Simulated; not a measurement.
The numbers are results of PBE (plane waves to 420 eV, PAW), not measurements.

Plane-averaged electrostatic potential energy along the normal, in eV from the Fermi level, for the (111) surface of rutile RuO2 in its 1x1 cell (cut with top plane Ru, bottom plane 3 O + Ru), outermost plane spacing 0.87 Å in the ideal cut:

```tsv
z (Å)	V (eV)
3.83	5.60
4.12	5.60
4.42	5.60
4.71	5.60
5.01	5.60
5.30	5.60
5.59	5.60
5.89	5.59
6.18	5.58
6.48	5.55
6.77	5.45
7.07	5.21
7.36	4.53
7.66	2.23
7.95	-3.88
8.24	-10.13
8.54	-12.52
8.83	-10.68
9.13	-7.36
9.42	-4.96
9.72	-3.62
10.01	-5.27
10.31	-10.10
10.60	-12.59
10.89	-9.98
11.19	-5.89
11.48	-4.39
11.78	-4.55
12.07	-5.31
12.37	-8.43
12.66	-12.08
12.96	-11.96
13.25	-8.12
13.54	-4.98
13.84	-4.48
14.13	-4.65
14.43	-6.36
14.72	-10.12
15.02	-12.56
15.31	-10.22
15.61	-6.10
15.90	-4.36
16.19	-4.74
16.49	-5.72
16.78	-7.94
17.08	-11.97
17.37	-13.79
17.67	-11.75
17.96	-7.79
18.26	-4.63
18.55	-2.08
18.84	0.83
19.14	2.61
19.43	3.33
19.73	3.68
20.02	3.85
20.32	3.94
20.61	3.98
20.91	4.01
21.20	4.02
21.49	4.02
21.79	4.03
22.08	4.03
22.38	4.03
```

Set-up: 30 atoms, O20Ru10, 10.3 Å thick at the start (thin: gaps and levels are the slab's own); mesh 7x7x1; 0.1 eV smearing; dipole correction on; all atoms relaxed; held to the start's symmetry, so lower structures may exist; no spin, no spin-orbit, no U.

**Question.** The surface cell has an area of 28.58 Å². What dipole along the normal does the step between the two vacuum levels imply?

**Answer.** the top vacuum level lies 1.57 eV below the bottom one; p = −ε₀ A ΔV (ε₀ = 0.005526 e/(V·Å)) gives 0.25 e·Å a cell.
